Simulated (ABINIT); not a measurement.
Input and output of a band-structure calculation for CaBr2 (Pnnm, 6 atoms in the cell) (ABINIT).

Method: PBEsol, norm-conserving pseudopotentials (PseudoDojo nc-sr-04 PBEsol standard) (plane waves; ABINIT).

The input file:

```
# CaBr2, PseudoDojo nc-sr-04 PBEsol standard
pp_dirpath "./"
pseudos "Ca.upf, Br.upf"
acell 3*1.0
rprim
        12.5760706676    0.0000000000    0.0000000000
         0.0000000000   13.0495604454    0.0000000000
         0.0000000000    0.0000000000    8.2501096231
natom 6
ntypat 2
znucl 20 35
typat 1 1 2 2 2 2
xcart
         0.0000000000    0.0000000000    0.0000000000
         3.3274850000    3.4527650000    2.1828850000
         1.8331114865    2.2613539091    0.0000000000
         4.8218585135    4.6441760909    0.0000000000
         5.1605964865    1.1914110909    2.1828850000
         1.4943735135    5.7141189091    2.1828850000
      Angstrom
ecut 68 Ry
ixc -116133
occopt 1
nband 26
kptopt 1
ngkpt 2 2 3
nshiftk 1
shiftk 0 0 0
nstep 60
tolvrs1 1.0e-12
diemac 4
ndtset 2
prtden1 1
getden2 1
iscf2 -2
kptopt2 -9
ndivsm2 4
kptbounds2
       0.00000000  0.00000000  0.00000000  # G
       0.00000000  0.00000000  0.50000000  # X
       0.50000000  0.00000000  0.50000000  # S
       0.50000000  0.00000000  0.00000000  # Y
       0.00000000  0.00000000  0.00000000  # G
       0.00000000  0.50000000  0.00000000  # Z
       0.00000000  0.50000000  0.50000000  # U
       0.50000000  0.50000000  0.50000000  # R
       0.50000000  0.50000000  0.00000000  # T
       0.00000000  0.50000000  0.00000000  # Z
nband2 30
nbdbuf2 2
tolwfr2 1.0e-12
prtwf 0
prtvol 1
enunit 2
```

The program printed (abridged):

```
--- !BeginCycle
solver: {iscf: 7, nstep: 60, nline: 4, wfoptalg: 0, }
tolerances: {tolvrs: 1.00E-12, }
...

     iter   Etot(hartree)      deltaE(h)  residm     vres2
 ETOT  1  -140.52203545398    -1.405E+02 7.591E-02 7.511E+01
 ETOT  2  -140.59091367231    -6.888E-02 7.369E-03 3.491E+01
 ETOT  3  -140.59558455079    -4.671E-03 3.157E-03 9.103E-01
 ETOT  4  -140.59570497416    -1.204E-04 4.430E-03 6.334E-02
 ETOT  5  -140.59571838019    -1.341E-05 2.166E-03 5.270E-03
   [... 5 lines left out ...]
 ETOT 11  -140.59571917356    -6.821E-12 3.558E-04 6.220E-10
 ETOT 12  -140.59571917356    -1.080E-12 3.468E-04 2.575E-11
 ETOT 13  -140.59571917356     3.752E-12 1.636E-04 1.866E-11
 ETOT 14  -140.59571917356    -2.188E-12 1.535E-04 8.889E-13
 At SCF step   14       vres2   =  8.89E-13 < tolvrs=  1.00E-12 =>converged.

 Cartesian components of stress tensor (hartree/bohr^3)
  sigma(1 1)=  3.19232473E-05  sigma(3 2)=  0.00000000E+00
  sigma(2 2)=  3.03556218E-05  sigma(3 1)=  0.00000000E+00
  sigma(3 3)=  3.56138066E-05  sigma(2 1)=  0.00000000E+00

 ----iterations are completed or convergence reached----

   [... lines left out ...]
 Fermi (or HOMO) energy (hartree) =   0.02149   Average Vxc (hartree)=  -0.29995
 Fermi (or HOMO) energy (eV) =   0.58471   Average Vxc (eV)=  -8.16216
total_energy        : -1.40595719173558E+02
-Cartesian components of stress tensor (GPa)         [Pressure= -9.6003E-01 GPa]
 Unit cell volume ucvol=  1.3539436E+03 bohr^3
   [... lines left out ...]
  6.65E-13  5.69E-13  7.02E-13  8.12E-13  5.23E-13  5.12E-13  9.26E-13  9.46E-13
  8.71E-13  6.96E-13  7.22E-13  8.90E-13  6.71E-13  7.10E-13  6.94E-13  7.96E-13
   [... 6 lines left out ...]

 scprqt:  WARNING -
  nstep=   60 was not enough non-SCF iterations to converge;
  maximum residual=  1.882E-08 exceeds tolwfr=  1.000E-12

 ----iterations are completed or convergence reached----

 reduced coordinates (array xred) for    6 atoms
       0.000000001093      0.000000001092      0.000000001093
       0.500000001093      0.500000001092      0.500000001093
       0.275450001204      0.327470001431      0.000000001093
       0.724550000982      0.672530000754      0.000000001093
       0.775450001204      0.172530000754      0.500000001093
       0.224550000982      0.827470001431      0.500000001093

 Calculation completed.
```

The run ended unconverged in one of its stages. 

The starting cell comes from a database of computed structures (which also holds hypothetical and non-ambient phases and stackings), without a prior relaxation at this level.
